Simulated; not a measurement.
Band offsets of CdS less InP at a (11-20) junction, both in the wurtzite type (InP held in this type, which need not be the stable form) on the lattice of InP, plain interfaces, from a 7/7 superlattice relaxed at PBE. Every level ran on that geometry; hybrids on coarser meshes.

Methods: PBE (plane waves to 420 eV, PAW); HSE06 (plane waves to 420 eV, PAW). Geometries and values that name no level are of the first. Spin–orbit coupling is left out; PBE gaps are too small against experiment. Its k-point mesh 4×4×1, Fermi–Dirac width 0.01 eV. HSE06 ran on meshes of its own (3×3×5, 3×3×1); its edges and gaps are taken over the mesh and over extra points off it, mostly where PBE has its edges.

```csv
level,valence offset (eV),conduction offset (eV),alignment
PBE,-0.76,–,–
"HSE06 edges, PBE line-up",___,___,___
HSE06,___,___,–
```

Question: Some entries are withheld; supply them.

Answer: 
- HSE06 edges, PBE line-up, valence offset (eV): -1.00
- HSE06 edges, PBE line-up, conduction offset (eV): -0.18
- HSE06 edges, PBE line-up, alignment: type II
- HSE06, valence offset (eV): -1.01
- HSE06, conduction offset (eV): -0.20

Against the last row, PBE's valence offset differs by +0.25 eV (PBE less that row).
